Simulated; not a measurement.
H on the 1x1 (0001) surface of WC-type WN (cut with top plane W), one in a 2x2 cell, energies for each (28.5 Å²). Energies are against ½ H2(g), without zero-point or thermal terms; each row is named by its start.

All values below come from PBE (plane waves to 420 eV, PAW).

Slab: 29 atoms, 8.6 Å thick at the start under the adsorbate (thin: gaps and levels are the slab's own); k 6x6x1, smearing 0.1 eV, dipole-corrected; 12 atoms held, the rest relaxed; each run with such symmetry as its start has; no spin, no spin-orbit, no U, no dispersion correction.

A negative adsorption energy means that the adsorbate is more stable on the surface than in its reference. Heights count from the host atoms within 0.3 Å of the top one.

```csv
starting site,E_ads (eV),height (Å),nearest host atom (Å),bonded to,Δ work function (eV),lateral drift (Å)
top W,-0.40,1.83,W 1.72,W,0.28,0.0
over N at depth 1.4 Å,-0.71,1.14,W 2.01,3 W,-0.09,0.0
hollow W-W-W,-0.94,[?],W 2.00,3 W,-0.13,0.0
bridge W-W (span 2.9 Å),-0.94,[?],W 2.00,3 W,-0.13,0.8
```

### Question
Some entries are withheld; supply them.

### Answer

- hollow W-W-W, height (Å): 1.13
- bridge W-W (span 2.9 Å), height (Å): 1.12
